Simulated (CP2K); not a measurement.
Input and output of a self-consistent single point for ZrO2 (Imm2, 3 atoms in the cell) (CP2K).

Level of theory: PBE, GPW, DZVP-MOLOPT-PBE-GTH basis, GTH-PBE potentials (POTENTIAL_UZH) run with CP2K 2026.2.

The change in words: 1 x 1 x 1 supercell, one O atom moved by 0.02 angstrom along a cubic axis (the direction a + b - c of the cell below, not its Cartesian z). Reference geometry (cubic fluorite phase, Fm-3m):
```
ZrO2
1.0
    3.61717     0.00000     0.00000
    1.80859     3.13256     0.00000
    1.80859     1.04419     2.95341
Zr O
1 2
Direct
  0.00000   0.00000   0.00000
  0.25000   0.25000   0.25000
  0.75000   0.75000   0.75000
```

Reference input (self-consistent single point, DFT PBE, GPW, DZVP-MOLOPT-PBE-GTH basis, GTH-PBE potentials (POTENTIAL_UZH)): CUTOFF = 500 Ry; REL_CUTOFF = 40 Ry; SMEAR/METHOD = FERMI_DIRAC; ELECTRONIC_TEMPERATURE = 116.05 K; KPOINTS/SCHEME = MONKHORST-PACK 4 4 4; GAMMA_CENTERED = T; XC_FUNCTIONAL = PBE; Zr/BASIS_SET = DZVP-MOLOPT-PBE-GTH-q12; Zr/POTENTIAL = GTH-PBE-q12; O/BASIS_SET = DZVP-MOLOPT-PBE-GTH-q6; O/POTENTIAL = GTH-PBE-q6; METHOD = GPW. This run's input differs from it in these lines:

```diff
@@ -73,3 +73,3 @@
       O        0.25000000     0.25000000     0.25000000
-      O        0.75000000     0.75000000     0.75000000
+      O        0.75391000     0.75391000     0.74609000
     &END COORD
```

Output, abridged:

```
 SCF WAVEFUNCTION OPTIMIZATION

  Step     Update method      Time    Convergence         Total energy    Change
     1 NoMix/Diag. 0.40E+00      -     2.26367515       -79.2462935317 -7.92E+01
     2 Broy./Diag. 0.40E+00      -     0.14674952       -76.5854205589  2.66E+00
     3 Broy./Diag. 0.40E+00      -     0.04002857       -79.1182107534 -2.53E+00
     4 Broy./Diag. 0.40E+00      -     0.03386535       -79.0140207415  1.04E-01
     5 Broy./Diag. 0.40E+00      -     0.00936258       -78.8188637171  1.95E-01
     6 Broy./Diag. 0.40E+00      -     0.00980847       -78.9832321249 -1.64E-01
     7 Broy./Diag. 0.40E+00      -     0.00108832       -78.9418573346  4.14E-02
     8 Broy./Diag. 0.40E+00      -     0.00043945       -78.9421084803 -2.51E-04
     9 Broy./Diag. 0.40E+00      -     0.00000929       -78.9420262894  8.22E-05
    10 Broy./Diag. 0.40E+00      -     0.00001240       -78.9419308263  9.55E-05
    11 Broy./Diag. 0.40E+00      -     0.00000040       -78.9418915063  3.93E-05
  *** SCF run converged in    11 steps ***

  Overlap energy of the core charge distribution:               0.00000000000081
  Self energy of the core charge distribution:               -168.25359430289052
  Core Hamiltonian energy:                                     42.77217479937718
  Hartree energy:                                              59.58010378408136
  Exchange-correlation energy:                                -13.04057578689118
  Electronic entropic energy:                                  -0.00000000000000
  Fermi energy:                                                 0.41835143324649

  Total energy:                                               -78.94189150632236
  Total energy (extrapolated to T->0):                        -78.94189150632236

                     Mulliken Population Analysis

   [... lines left out ...]

 STRESS| Analytical stress tensor [bar]
 STRESS|                        x                   y                   z
 STRESS|      x        2.39864699933E+04   3.80436824939E+03   2.48136628094E+03
 STRESS|      y        3.80436824939E+03   1.95930119663E+04   1.43285506871E+03
 STRESS|      z        2.48136628094E+03   1.43285506871E+03   2.81410477222E+04
 STRESS| 1/3 Trace                                             2.39068432273E+04
```

The run converged in 11 iterations. Against the reference run the free energy hardly moves (within 1 meV/atom), the pressure stays near 2.39 GPa while the zz stress (positive for compression) goes from 2.35 to 2.81 GPa, the largest force goes from 0.000 to 0.191 eV/Å and the gap on the mesh moves little (3.367 to 3.366 eV).

The starting cell has typed, rounded lattice constants, without a prior relaxation at this level. Its lattice was rescaled by up to half a per cent. For this run, on top of that: 1 x 1 x 1 supercell, one O atom moved by 0.02 angstrom along a cubic axis. Values carry the incompleteness of an atom-centred basis.

Cost on one core of a shared machine: roughly 50 s.
